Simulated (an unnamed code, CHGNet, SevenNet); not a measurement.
**How the lattice parameter c of HfO₂ (model structure, started from the 3R-MoS2 type, R3m, No. 160, 3 atoms in the cell) moves with the method**

No measured value is used here.

```json
[
 {"level (code)": "CHGNet 0.3.0", "value (Å)": "17.683"},
 {"level (code)": "CHGNet-r²SCAN", "value (Å)": "18.060"},
 {"level (code)": "SevenNet-0", "value (Å)": "14.727"},
 {"level (code)": "LDA (unnamed code)", "value (Å)": "13.906"},
 {"level (code)": "PBE (unnamed code)", "value (Å)": "16.958"},
 {"level (code)": "PBEsol (unnamed code)", "value (Å)": "15.374"},
 {"level (code)": "PBE-D3(BJ) (unnamed code)", "value (Å)": "14.462"},
 {"level (code)": "r²SCAN (unnamed code)", "value (Å)": "14.843"},
 {"level (code)": "r²SCAN+rVV10 (unnamed code)", "value (Å)": "14.126"}
]
```

Density-functional levels without +SOC have no spin–orbit coupling. The structure is layered, and c follows mainly the weakly bound gap between the layers, for which plain PBE has no dispersion term. CHGNet 0.3.0 and CHGNet-r²SCAN keep the same layered structure, with a wider gap between layers than any density-functional level here. CHGNet 0.3.0, CHGNet-r²SCAN, SevenNet-0: the cell moved over 20 % in volume from its start. Cutoffs differ between the levels. The unnamed code's density-functional and Hartree–Fock values are scalar-relativistic unless marked +SOC, with PAW data made under PBE.

Machine-learned potentials (CHGNet 0.3.0, CHGNet-r²SCAN, SevenNet-0) are trained on DFT data: a solid inside that data is no test of them.

A model structure was made by putting elements into a prototype or built by hand; it is no filed structure, need not be a known phase, and can be a saddle point held by its symmetry.

The unnamed code is a first-principles code.
